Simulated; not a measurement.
Abridged output:

```
Relaxation: its limit of steps is 50 (relax.max_steps)
Pseudopotential: Hf, paw, valence charge 26
Pseudopotential: O, paw, valence charge 6
Crystal: 3 atoms, lattice volume = 33.125 Å³
Basis set: ecut = 420 eV, 643 PW (Γ), exchange–correlation on 50×48×50 points (8 copies of the dense FFT grid, shifted against one another)
Bands: 23, of which v1, the nominal top of the filled ones, is band 19 counted from 1 (18 counted from 0)
Symmetry: 8 space group operations
k-points: 216 of 1331
Functional: x = pbe(κ = 0.804, μ = 0.2195149727645171), c = pbe(β = 0.06672455060314922)
SCF iter   1: F=—  HF=-16862.740890 eV  |F-HF|=—  |Δ(HF+E_count)|=         —  Δρ=8.52e-2  dr2=1.75e0  ethr=3.10e-3  ⟨swp⟩=4.8  Hψ=18638  notcnv=0
SCF iter   2: F=—  HF=-16862.257746 eV  |F-HF|=—  |Δ(HF+E_count)|=   4.83e-1  Δρ=2.89e-2  dr2=1.44e-1  ethr=3.10e-3  ⟨swp⟩=2.3  Hψ=11742  notcnv=0
SCF 1 converged in 9 iterations: F = -16862.254734 eV  dr2 = 2.05e-11
relax step   1: F+E_penalty+E_count = -16862.25473377 eV  Δ(F+E_penalty+E_count) = +0.000e0 eV  max|allowed force component| = 9.557e-2 eV/Å  Δτ_max = 0.0000 Å  (9 SCF iters, accepted)
Crystal: 3 atoms, lattice volume = 33.125 Å³
SCF iter   1: F=—  HF=-16862.255176 eV  |F-HF|=—  |Δ(HF+E_count)|=         —  Δρ=5.13e-4  dr2=7.03e-5  ethr=1.81e-7  ⟨swp⟩=2.0  Hψ=16719  notcnv=0
SCF iter   2: F=—  HF=-16862.255221 eV  |F-HF|=—  |Δ(HF+E_count)|=   4.47e-5  Δρ=2.35e-4  dr2=7.54e-6  ethr=1.81e-7  ⟨swp⟩=2.0  Hψ=6230  notcnv=0
SCF 2 converged in 7 iterations: F = -16862.255217 eV  dr2 = 5.04e-12
relax step   2: F+E_penalty+E_count = -16862.25521734 eV  Δ(F+E_penalty+E_count) = -4.836e-4 eV  max|allowed force component| = 9.582e-3 eV/Å  Δτ_max = 0.0056 Å  (7 SCF iters, accepted)
Crystal: 3 atoms, lattice volume = 33.125 Å³
SCF iter   1: F=—  HF=-16862.255162 eV  |F-HF|=—  |Δ(HF+E_count)|=         —  Δρ=4.69e-5  dr2=5.71e-7  ethr=1.54e-8  ⟨swp⟩=2.1  Hψ=11703  notcnv=0
SCF iter   2: F=—  HF=-16862.255222 eV  |F-HF|=—  |Δ(HF+E_count)|=   6.01e-5  Δρ=2.17e-5  dr2=6.70e-8  ethr=1.50e-9  ⟨swp⟩=2.0  Hψ=10577  notcnv=0
SCF 3 converged in 6 iterations: F = -16862.255222 eV  dr2 = 4.70e-11
relax step   3: F+E_penalty+E_count = -16862.25522225 eV  Δ(F+E_penalty+E_count) = -4.909e-6 eV  max|allowed force component| = 2.928e-6 eV/Å  Δτ_max = 0.0005 Å  (6 SCF iters, accepted)
SCF converged after 6 iterations
Free energy (F): -16862.255222 eV
Internal energy: -16862.255222 eV  (E = F + TS)
E sigma→0 (E₀):  -16862.255222 eV
Fermi energy:    16.399855 eV
--- Forces (eV/Å), atoms counted from 1 ---
  atom   1  Hf    -0.00000000     0.00000000     0.00000000
  atom   2  O      0.00000000     0.00000293    -0.00000000
  atom   3  O     -0.00000000    -0.00000293     0.00000000
--- Stress (GPa, compression-positive) ---
        0.031272      -0.000000       0.920273
       -0.000000       0.024304      -0.000000
        0.920273      -0.000000       0.031272
  P = ⅓ Tr σ = 0.0289 GPa (0.289 kbar)
--- Relaxed structure (3 steps of the walk, 3 accepted, 0 SCFs on fresh bases) ---
  atoms:
    - { symbol: Hf, position: [5.60339360988353e-36, 2.3147551130518943e-36, 4.4311784483253736e-36] }
    - { symbol: O, position: [0.2510025214766421, 0.24899747852335785, 0.2510025214766421] }
    - { symbol: O, position: [0.748997478523358, 0.7510025214766418, 0.748997478523358] }
```

Question: What was computed, and what are the main results?

Answer: HfO2, 3 atoms in the cell, with PBE (PAW; 420 eV plane waves; without spin-orbit coupling), earlier PAW set. The last SCF converged to F = -16862.255222 eV, or -5620.7517 eV per atom, at a pressure of 0.03 GPa. The total energy compares only with runs of the same code, potentials and settings.

Spin-orbit coupling, missing from the scalar runs, can matter with Hf. The cells carry an imposed strain or load. Stability against distortions was not tested. The cell was made from HfO2 in the fluorite structure (space group Fm-3m, No. 225) by this change: tensor shear ε_xz = −0.71 %. This is not the structure that HfO2 has at room temperature and ambient pressure.

Keys are those of the program.
